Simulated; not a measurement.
Most stable of the computed structures of the (113) surface of silicon against the chemical potentials. Δμ(H) counts from half an H2 molecule at 0 K. Candidates: 1 pair of surface atoms bonded, one H, on a one-bond Si at depth 0.4 Å; 1 pair of surface atoms bonded, one H, on a paired Si at depth 0.0 Å; 1 pair of surface atoms bonded, H on both atoms of one pair (paired Si at depth 0.0 Å) alone; 1 pair of surface atoms bonded, H on 3 of 4 dangling bonds, none on a one-bond Si at depth 0.4 Å; 1 pair of surface atoms bonded, no caps; 1 pair of surface atoms bonded, H on 3 of 4 dangling bonds, none on a paired Si at depth 0.0 Å; 1 pair of surface atoms bonded, H on all but both atoms of one pair (paired Si at depth 0.0 Å); 1 pair of surface atoms bonded, H on every dangling bond. Reservoirs: Si: silicon. These are constructed structures in small cells; real faces may alloy, dewet or reconstruct in larger ones, and not all known structures of the face are among them. Slabs of about 17 Å, Fermi-Dirac smearing of 0.025 eV. Bottom of the slabs: built like the top, H on every dangling bond, free. Relaxed from the named starts with such symmetry as they have, on meshes of like density; energies extrapolated to zero smearing; spin only in the partly H-covered structures, not in the one without caps or the fully covered one; no spin-orbit coupling, no U.

All values below come from PBE (plane waves to 420 eV, PAW).

| Δμ(H) (eV) | lowest structure |
|---|---|
| -2.0 | 1 pair of surface atoms bonded, no caps |
| -1.5 | 1 pair of surface atoms bonded, no caps |
| -1.0 | [?] |
| -0.5 | 1 pair of surface atoms bonded, H on every dangling bond |
| 0.0 | 1 pair of surface atoms bonded, H on every dangling bond |

Fill in the missing entry.


- -1.0, lowest structure: 1 pair of surface atoms bonded, no caps
